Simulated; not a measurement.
Levels about the gap of amorphous zirconia (Zr20O40) (60 atoms in a cell of 767 Å³, 5.34 g/cm³; zone centre alone, so wide bands show as single levels with stretches between that a denser mesh fills), at the geometry that PBE relaxed, where it gives 0.0 GPa on a denser mesh. The participation number counts the atoms over which a state spreads; weights are charges in smoothed Voronoi cells. The levels come from a single point, so bond lengths are those of that geometry. Method of the levels: PBE, scalar-relativistic without spin-orbit coupling. Sampling: the zone centre alone; Fermi-Dirac width 0.02 eV; no spin polarisation. At PBE the highest filled level is localised (a band-tail or defect state), while the filled levels just below it spread over many more atoms.

It comes from a melt-quench run on a machine-learned potential (CHGNet), relaxed afterwards by DFT. O atoms were pushed apart under 1.9 Å during the dynamics, to hinder bonds among them. The hot cell started wider than the set density and was brought back towards it in steps. It is the lowest in DFT energy of 2 quenches. It is a model cell: composition and starting density were chosen by hand, and all elements were melted together. No dispersion term was used. Its density started from a set value of 4.91 and ended at 5.34 g/cm³. The simulated quench (nominally 600 K/ps over its main leg) is rapid and tends to freeze in more defects than a deposited or slowly cooled glass has. A cell of this size samples the disorder only roughly. Volume and shape were free in the relaxation. On a 2×2×2 Γ-centred mesh force components of up to 0.12 eV/Å stay, since the relaxation ran on the zone centre alone.

| E - E(highest filled), eV | filling | participation number | largest on | weight O | weight Zr |
|---|---|---|---|---|---|
| -0.45 | filled | 22.1 | O, 3 neighbours | 0.94 | 0.06 |
| -0.39 | filled | 17.7 | O, 3 neighbours | 0.95 | 0.05 |
| -0.36 | filled | 21.3 | O, 2 neighbours | 0.95 | 0.05 |
| -0.31 | filled | 16.0 | O, 3 neighbours | 0.93 | 0.07 |
| -0.26 | filled | 15.7 | O, 2 neighbours | 0.94 | 0.06 |
| -0.22 | filled | 22.0 | O, 2 neighbours | 0.94 | 0.06 |
| 0.00 | filled | 5.7 | O, 3 neighbours | 0.95 | 0.05 |
| 3.43 | empty | 19.1 | Zr, 6 neighbours | 0.34 | 0.66 |
| 3.52 | empty | 25.6 | Zr, 8 neighbours | 0.36 | 0.64 |
| 3.63 | empty | 26.9 | Zr, 6 neighbours | 0.36 | 0.64 |
| 3.68 | empty | 15.6 | Zr, 6 neighbours | 0.37 | 0.63 |
| 3.78 | empty | 30.3 | Zr, 6 neighbours | 0.35 | 0.65 |
| 3.86 | empty | 26.9 | Zr, 7 neighbours | 0.34 | 0.66 |
| 3.94 | empty | 16.4 | Zr, 7 neighbours | 0.35 | 0.65 |

Most localised among these is the filled level at +0.00 eV, on a O atom, which has 3 neighbours (Zr 2.10 Å, Zr 2.13 Å, Zr 2.36 Å).
